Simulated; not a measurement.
**Several settings converged on a (100) slab of ZnS (cut from a parent of space group no. 186; 12 atoms in the cell)**

```xyz
12
Lattice="3.8009 0.0000 0.0000 0.0000 6.2287 0.0000 0.0000 0.0000 21.6806" Properties=species:S:1:pos:R:3 pbc="T T T"
Zn     0.9502     6.2287     7.0000
Zn     2.8507     3.1143     8.0972
S      0.9502     2.3358     7.0000
S      2.8507     5.4501     8.0972
Zn     2.8507     6.2287    10.2917
Zn     0.9502     3.1143    11.3889
S      2.8507     2.3358    10.2917
S      0.9502     5.4501    11.3889
Zn     0.9502     6.2287    13.5834
Zn     2.8507     3.1143    14.6806
S      0.9502     2.3358    13.5834
S      2.8507     5.4501    14.6806
```

Base method: PBEsol, default PAW files made with PBE (plane waves).

Base settings: basis.ecutwfc = 420 eV; kpoints.mp_grid.grid = 5 3 1; hamiltonian.xc = pbesol; hamiltonian.pseudopotentials = {kind: paw} (the program's default PAW files); scf.occupations.method = fermi_dirac; scf.occupations.width = 0.02 eV.

The count of work is k-points × plane waves × bands × iterations; it is no time. 

**The k-point mesh**

Only quantities that move along the ladder and can be compared are tabulated.

| kpoints.mp_grid.grid | free energy less the last step's (meV/atom) | largest difference of a force vector from the last step's (eV/Å) | gap on the mesh (eV) | count of work / last |
|---|---|---|---|---|
| 2 1 1 | 45.13 | 0.242 | 1.290 | 0.042 |
| 2 2 1 | 110.82 | 0.167 | 1.264 | 0.074 |
| 3 2 1 | 21.70 | 0.035 | 1.293 | 0.074 |
| 4 2 1 | 5.20 | 0.017 | 1.305 | 0.11 |
| 4 3 1 | 5.52 | 0.008 | 1.304 | 0.12 |
| 5 3 1 | 1.83 | 0.004 | 1.308 | 0.11 |
| 6 4 1 | 0.44 | 0.002 | 1.310 | 0.22 |
| 7 5 1 | 0.14 | 0.001 | 1.311 | 0.22 |
| 9 6 1 | 0.02 | 0.000 | 1.311 | 0.37 |
| 10 6 1 | 0.01 | 0.000 | 1.311 | 0.44 |
| 12 7 1 | 0.00 | 0.000 | 1.312 | 0.52 |
| 14 9 1 | 0.00 | 0.000 | 1.312 | 0.74 |
| 16 10 1 | 0.00 | 0.000 | 1.312 | 1.0 |

Coarsest kpoints.mp_grid.grid that holds the free energy within 2 meV/atom of the last step, with all finer ones: 5 3 1, at 0.11 of the last step's count of work; the step before is off by 5.5 meV/atom.

Coarsest kpoints.mp_grid.grid that holds the forces within 0.01 eV/Å of the last step, with all finer ones: 4 3 1, at 0.12 of the last step's count of work; the step before is off by 0.017 eV/Å.

Two neighbours can agree and both be off: 4 2 1 and 4 3 1 differ by 0.32 meV/atom in the free energy, yet lie about 5.5 meV/atom from the last step.

**The depth of the slab**

On the (100) slab of ZnS (cut from a parent of space group no. 186; 4 atoms in the cell), and deeper slabs.

Surface energy = (E_slab − N e_bulk)/2A, with e_bulk from the bulk crystal on its finest mesh (264 k-points); errors per atom of slab and bulk, whose meshes differ, grow with N.

The mesh stays at the base's, so the ladder's end is converged at best in this setting alone.

Only quantities that move along the ladder and can be compared are tabulated.

```tsv
atoms	unrelaxed surface energy (J/m²)	gap on the mesh (eV)	count of work / last
4	0.687	1.816	0.031
8	0.828	1.355	0.088
12	0.860	1.308	0.16
16	0.869	1.351	0.27
20	0.872	1.400	0.38
24	0.874	1.437	0.51
28	0.877	1.463	0.66
36	0.881	1.493	1.0
```

Smallest size that holds the unrelaxed surface energy within 0.1 J/m² of the last step, with all finer ones: 8, at 0.088 of the last step's count of work; the step before is off by 0.19 J/m².

State of the gap on the mesh at the end of the ladder: still drifting one way, by 0.055 eV over the last two steps, so the last step is no safe reference.

On the base run: the starting cell has typed, rounded lattice constants, without a prior relaxation at this level. The slab is cut from that crystal, and its faces are unrelaxed. Its lattice was rescaled by up to half a per cent. Spin polarisation is off, though cut faces can carry moments; a gap of a slab can lie between surface states. In the base run, forces exceed 1 eV/Å.

Keys are those of the program.
